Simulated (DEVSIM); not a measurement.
Structure: abrupt In0.49Ga0.51P p-n junction, at 300 K.

```csv
layer (left to right),material,thickness (μm),Nd (cm⁻³),Na (cm⁻³),τn (s),τp (s)
1,In0.49Ga0.51P,5.80,-,8.5e15,1.7e-8,1.7e-8
2,In0.49Ga0.51P,6.30,1e16,-,1.7e-8,1.7e-8
```

Left contact: ohmic. Right contact: ohmic. Voltage is applied to the left contact. Recombination: SRH at mid-gap, Auger. Mobility is constant in doping.

The device is made up for the run: typed textbook-type constants, with dimensions and the other settings drawn at random. Values at 300 K.

```csv
parameter,In0.49Ga0.51P
gap (eV),1.89
affinity (eV),4
permittivity,11.8
Nc (cm⁻³),9e17
Nv (cm⁻³),1.3e19
μn (cm²/Vs),1500
μp (cm²/Vs),80
Cn (cm⁶/s),3e-30
Cp (cm⁶/s),3e-30
```

DEVSIM, 1D drift-diffusion, Boltzmann statistics, complete ionisation; no tunnelling, impact ionisation, image-force lowering or self-heating.

**Question.** Give the small-signal capacitance in reverse bias (quasi-static).

**Answer.** 
```json
[
 {"V (V)": "-0.4", "C (nF/cm²)": "14.1"},
 {"V (V)": "-1", "C (nF/cm²)": "12.3"},
 {"V (V)": "-2", "C (nF/cm²)": "10.4"},
 {"V (V)": "-3", "C (nF/cm²)": "9.21"},
 {"V (V)": "-4", "C (nF/cm²)": "8.34"},
 {"V (V)": "-6", "C (nF/cm²)": "7.15"},
 {"V (V)": "-8", "C (nF/cm²)": "6.35"},
 {"V (V)": "-10", "C (nF/cm²)": "5.77"},
 {"V (V)": "-13", "C (nF/cm²)": "5.14"},
 {"V (V)": "-16", "C (nF/cm²)": "4.68"},
 {"V (V)": "-20", "C (nF/cm²)": "4.23"}
]
```
